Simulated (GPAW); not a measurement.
# A worked fit of the energy of slabs against their depth, with one run withheld: a (110) slab of SiC (cut from a parent of space group no. 216; 16 atoms in the cell)

```
CSi
1.0
    4.38180     0.00000     0.00000
    0.00000     3.09840     0.00000
    0.00000     0.00000    24.84439
C Si
8 8
Direct
  0.25000   0.75000   0.28175
  0.75000   0.25000   0.34411
  0.25000   0.75000   0.40647
  0.75000   0.25000   0.46882
  0.25000   0.75000   0.53118
  0.75000   0.25000   0.59354
  0.25000   0.75000   0.65589
  0.75000   0.25000   0.71825
  0.00000   0.75000   0.34411
  0.50000   0.25000   0.28175
  0.00000   0.75000   0.46882
  0.50000   0.25000   0.40647
  0.00000   0.75000   0.59354
  0.50000   0.25000   0.53118
  0.00000   0.75000   0.71825
  0.50000   0.25000   0.65589
```
(The smallest cell of the table.)

Computed with LDA (Perdew-Wang 92), GPAW PAW datasets LDA (gpaw-data 1.0.1) (plane waves; GPAW).

Base settings: mode = pw; ecut = 900 eV; xc = LDA; kpts = 3 4 1; mesh shift (steps) = 0 0 0; occupations.name = fermi-dirac; occupations.width = 0.05 eV; nbands = -14; symmetry.symmorphic = false; symmetry.tolerance = 0.0005.

The starting cell has typed, rounded lattice constants, without a prior relaxation at this level. The slab is cut from that crystal, and its faces are unrelaxed. Its lattice was rescaled by up to half a per cent. Spin polarisation is off, though cut faces can carry moments; the slab shows no gap. Forces in the cell shown exceed 1 eV/Å. Without a gap this mesh is coarse (it stands for a supercell whose shortest in-plane vector is 12 Å).

Deep slabs follow E = 2Aγ + N·e, so a straight line through E against N gives the surface energy without a separate bulk run; a round N·e is taken off to keep the numbers short. The area A is 13.577 Å².

| atoms N | E − N·(-8.095 eV) (eV) |
|---|---|
| 16 | 3.8501 |
| 20 | 3.0866 |
| 24 | ? |
| 32 | 0.7820 |
| 36 | 0.0135 |

### Question
Fit the line to the 4 rows given and predict the withheld one.

### Answer
Means: x̄ = 26.000, ȳ = 1.9330. Σ(x − x̄)(y − ȳ) = -52.19 and Σ(x − x̄)² = 272.0, so b = -0.1919 and a = ȳ − b·x̄ = 6.9224; γ = a/2A = 4.084 J/m² (unrelaxed) and e = -8.2869 eV per atom. The largest residual of the fitted rows is 0.0022. At x = 24 the line gives 2.3168 eV. The run gave 2.3185 eV, a miss of 0.0017 eV. The table is a window of a longer ladder. The rows were chosen because the form fits them, the withheld one included, so this shows the method and is no test of the form.

Left out of this page: 2 runs of the series outside the window shown, repeating another row's setting, or not comparable.
